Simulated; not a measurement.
Y on the 1x1 (110) surface of bcc Mo, one in a 3x3 cell, energies for each (63.6 Å²). Energies are against an atom of hcp Y, without zero-point or thermal terms; each row is named by its start.

Method: PBE (plane waves to 420 eV, PAW).

Slab: 37 atoms, 6.5 Å thick at the start under the adsorbate (thin: gaps and levels are the slab's own); k 4x4x1, smearing 0.1 eV, dipole-corrected; 18 atoms held, the rest relaxed; each run with such symmetry as its start has; no spin, no spin-orbit, no U, no dispersion correction.

A negative adsorption energy means that the adsorbate is more stable on the surface than in its reference. Starts that drift may end in the same place. Heights count from the host atoms within 0.3 Å of the top one.

```json
[
 {"starting site": "top Mo", "E_ads (eV)": "…", "height (Å)": "…", "nearest host atom (Å)": "Mo 2.50", "bonded to": "1 Mo (the next at 3.61 Å)", "Δ work function (eV)": "-1.53", "lateral drift (Å)": "0.0"},
 {"starting site": "hollow Mo-Mo-Mo", "E_ads (eV)": "…", "height (Å)": "2.30", "nearest host atom (Å)": "Mo 2.83", "bonded to": "4 Mo", "Δ work function (eV)": "…", "lateral drift (Å)": "0.6"}
]
```

**Question.** Complete the blanks.

**Answer.** 
- top Mo, E_ads (eV): -0.18
- top Mo, height (Å): 2.36
- hollow Mo-Mo-Mo, E_ads (eV): -0.63
- hollow Mo-Mo-Mo, Δ work function (eV): -1.63
